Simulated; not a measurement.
Consider NaNbO₃ in the cubic perovskite structure (space group Pm-3m, No. 221; a = 3.944 Å; a model cell).

Perturbation: full substitution Na → K, then cell and atoms are relaxed.

Levels (PAW): PBEsol (420 eV, no spin-orbit coupling); r2SCAN (500 eV, no spin-orbit coupling); HSE06 (420 eV, no SOC).

One geometry, relaxed with PBEsol, under each level:

| level | band gap | lowest conduction level above the VBM at special points | pressure |
|---|---|---|---|
| PBEsol | 1.53 eV | Γ 1.53 eV; X 1.65 eV; M 4.27 eV; R 5.46 eV | 0.00 GPa |
| r2SCAN | 1.97 eV | Γ 1.97 eV; X 2.08 eV; M 4.65 eV; R 5.86 eV | 1.46 GPa |
| HSE06 | 2.85 eV | Γ 2.85 eV; X 2.97 eV; M 5.77 eV | – |

Single points use the geometry relaxed with PBEsol. Their cutoffs differ, which shifts pressures a little. HSE06 was sampled on its mesh, a few special points and the semilocal edge points, so its gap is an upper bound. No phonon test of stability was made. Many cubic perovskites are stable only at high temperature; tilts and polar distortions were not tested. This is not the structure that KNbO3 has at room temperature and ambient pressure.
